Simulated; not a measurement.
Start of a relaxation of (CdS)1/(CdSe)9 wurtzite (11-20) superlattice on CdS:

```yaml
crystal:
  lattice:
    - [7.26807, 0.00000, 0.00000]
    - [0.00000, 6.82890, 0.00000]
    - [0.00000, 0.00000, 22.37998]
  atoms:
    - { symbol: Cd, position: [0.00000, 0.00000, 0.00000] }
    - { symbol: S, position: [0.00000, 0.37600, 0.00000] }
    - { symbol: Cd, position: [0.66667, 0.50000, 0.00000] }
    - { symbol: S, position: [0.66667, 0.87600, 0.00000] }
    - { symbol: Cd, position: [0.50000, 0.00000, 0.09722] }
    - { symbol: Se, position: [0.50000, 0.37600, 0.09722] }
    - { symbol: Cd, position: [0.16667, 0.50000, 0.09722] }
    - { symbol: Se, position: [0.16667, 0.87600, 0.09722] }
    - { symbol: Cd, position: [0.00000, 0.00000, 0.19792] }
    - { symbol: Se, position: [0.00000, 0.37600, 0.19792] }
    - { symbol: Cd, position: [0.66667, 0.50000, 0.19792] }
    - { symbol: Se, position: [0.66667, 0.87600, 0.19792] }
    - { symbol: Cd, position: [0.50000, 0.00000, 0.29861] }
    - { symbol: Se, position: [0.50000, 0.37600, 0.29861] }
    - { symbol: Cd, position: [0.16667, 0.50000, 0.29861] }
    - { symbol: Se, position: [0.16667, 0.87600, 0.29861] }
    - { symbol: Cd, position: [0.00000, 0.00000, 0.39931] }
    - { symbol: Se, position: [0.00000, 0.37600, 0.39931] }
    - { symbol: Cd, position: [0.66667, 0.50000, 0.39931] }
    - { symbol: Se, position: [0.66667, 0.87600, 0.39931] }
    - { symbol: Cd, position: [0.50000, 0.00000, 0.50000] }
    - { symbol: Se, position: [0.50000, 0.37600, 0.50000] }
    - { symbol: Cd, position: [0.16667, 0.50000, 0.50000] }
    - { symbol: Se, position: [0.16667, 0.87600, 0.50000] }
    - { symbol: Cd, position: [0.00000, 0.00000, 0.60069] }
    - { symbol: Se, position: [0.00000, 0.37600, 0.60069] }
    - { symbol: Cd, position: [0.66667, 0.50000, 0.60069] }
    - { symbol: Se, position: [0.66667, 0.87600, 0.60069] }
    - { symbol: Cd, position: [0.50000, 0.00000, 0.70139] }
    - { symbol: Se, position: [0.50000, 0.37600, 0.70139] }
    - { symbol: Cd, position: [0.16667, 0.50000, 0.70139] }
    - { symbol: Se, position: [0.16667, 0.87600, 0.70139] }
    - { symbol: Cd, position: [0.00000, 0.00000, 0.80208] }
    - { symbol: Se, position: [0.00000, 0.37600, 0.80208] }
    - { symbol: Cd, position: [0.66667, 0.50000, 0.80208] }
    - { symbol: Se, position: [0.66667, 0.87600, 0.80208] }
    - { symbol: Cd, position: [0.50000, 0.00000, 0.90278] }
    - { symbol: Se, position: [0.50000, 0.37600, 0.90278] }
    - { symbol: Cd, position: [0.16667, 0.50000, 0.90278] }
    - { symbol: Se, position: [0.16667, 0.87600, 0.90278] }
```

Computed with PBE (plane waves to 420 eV, PAW). Spin–orbit coupling is left out. Its k-point mesh 4×4×1, Fermi–Dirac width 0.01 eV.

Held fixed: cell quantities a, b, angles; free forces relaxed under 0.02 eV/Å.

Task: What does it relax into, and how much energy is released?

Result: The energy falls by 0.778 eV, and the end has space group Pmc2_1, which the start had and the run cannot lower.

```yaml
crystal:
  lattice:
    - [7.26807, 0.00000, 0.00000]
    - [0.00000, 6.82890, 0.00000]
    - [0.00000, 0.00000, 22.84137]
  atoms:
    - { symbol: Cd, position: [0.98496, 0.00958, 0.00000] }
    - { symbol: S, position: [0.01082, 0.38180, 0.00000] }
    - { symbol: Cd, position: [0.68171, 0.50958, 0.00000] }
    - { symbol: S, position: [0.65585, 0.88180, 0.00000] }
    - { symbol: Cd, position: [0.49820, 0.99258, 0.09475] }
    - { symbol: Se, position: [0.51739, 0.38086, 0.09695] }
    - { symbol: Cd, position: [0.16847, 0.49258, 0.09475] }
    - { symbol: Se, position: [0.14927, 0.88086, 0.09695] }
    - { symbol: Cd, position: [0.99458, 0.99364, 0.19760] }
    - { symbol: Se, position: [0.02007, 0.38069, 0.19674] }
    - { symbol: Cd, position: [0.67209, 0.49364, 0.19760] }
    - { symbol: Se, position: [0.64660, 0.88069, 0.19674] }
    - { symbol: Cd, position: [0.49318, 0.99364, 0.29763] }
    - { symbol: Se, position: [0.52104, 0.38023, 0.29849] }
    - { symbol: Cd, position: [0.17349, 0.49364, 0.29763] }
    - { symbol: Se, position: [0.14562, 0.88023, 0.29849] }
    - { symbol: Cd, position: [0.99199, 0.99451, 0.39919] }
    - { symbol: Se, position: [0.02206, 0.38085, 0.39893] }
    - { symbol: Cd, position: [0.67468, 0.49451, 0.39919] }
    - { symbol: Se, position: [0.64461, 0.88085, 0.39893] }
    - { symbol: Cd, position: [0.49226, 0.99406, 0.50000] }
    - { symbol: Se, position: [0.52194, 0.38054, 0.50000] }
    - { symbol: Cd, position: [0.17441, 0.49406, 0.50000] }
    - { symbol: Se, position: [0.14472, 0.88054, 0.50000] }
    - { symbol: Cd, position: [0.99199, 0.99451, 0.60081] }
    - { symbol: Se, position: [0.02206, 0.38085, 0.60107] }
    - { symbol: Cd, position: [0.67468, 0.49451, 0.60081] }
    - { symbol: Se, position: [0.64461, 0.88085, 0.60107] }
    - { symbol: Cd, position: [0.49318, 0.99364, 0.70237] }
    - { symbol: Se, position: [0.52104, 0.38023, 0.70151] }
    - { symbol: Cd, position: [0.17349, 0.49364, 0.70237] }
    - { symbol: Se, position: [0.14562, 0.88023, 0.70151] }
    - { symbol: Cd, position: [0.99458, 0.99364, 0.80240] }
    - { symbol: Se, position: [0.02007, 0.38069, 0.80326] }
    - { symbol: Cd, position: [0.67209, 0.49364, 0.80240] }
    - { symbol: Se, position: [0.64660, 0.88069, 0.80326] }
    - { symbol: Cd, position: [0.49820, 0.99258, 0.90525] }
    - { symbol: Se, position: [0.51739, 0.38086, 0.90305] }
    - { symbol: Cd, position: [0.16847, 0.49258, 0.90525] }
    - { symbol: Se, position: [0.14927, 0.88086, 0.90305] }
```
